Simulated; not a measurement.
Starting structure for a constructed model of the (100) surface of rock-salt TiC, top plane replaced by MoO (bottom of the slab: a bare face, its two planes held).

```
CELL_PARAMETERS angstrom
      3.06391     0.00000     0.00000
      0.00000     3.06391     0.00000
      0.00000     0.00000    27.00000
ATOMIC_POSITIONS crystal
  C  0.00000 0.00000 0.30117
  Ti 0.50000 0.50000 0.30117
  C  0.50000 0.50000 0.38142
  Ti 0.00000 0.00000 0.38142
  C  0.00000 0.00000 0.46166
  Ti 0.50000 0.50000 0.46166
  C  0.50000 0.50000 0.54190
  Ti 0.00000 0.00000 0.54190
  C  0.00000 0.00000 0.62214
  Ti 0.50000 0.50000 0.62214
  O  0.50000 0.50000 0.69883
  Mo 0.00000 0.00000 0.69883
```

These are PBE (plane waves to 420 eV, PAW) values and carry that method's errors.

Model: 12-atom slab, 10.7 Å thick at the start with caps and adatoms (thin: gaps and levels are the slab's own), 12x12x1 mesh, Fermi-Dirac 0.1 eV, dipole correction, 4 atoms held, the rest relaxed; start symmetry kept, larger cells not searched; no spin, no spin-orbit, no U. Held atoms (counted from 1): 1, 2, 3, 4.

Question: Which atoms move most when this structure relaxes, how far, and what energy is gained?

Answer: the energy falls by 0.54 eV; 1 O–Ti bonds broke. It is one candidate, not shown to be the stable structure of the face. Moves over a fifth of the largest (Å, atoms counted from 1):

```csv
atom,Δx,Δy,Δz
O11,0.00,0.00,0.55
```

Path of the relaxation:

| step | E − E_final (eV) | largest force component (eV/Å) |
|---|---|---|
| 1 | 0.540 | 1.627 |
| 2 | 0.351 | 1.398 |
| 3 | 0.095 | 0.539 |
| 4 | 0.021 | 0.517 |
| 5 | 0.003 | 0.309 |
| 6 | 0.001 | 0.180 |
| 7 | 0.000 | 0.010 |
| 8 | 0.000 | 0.010 |
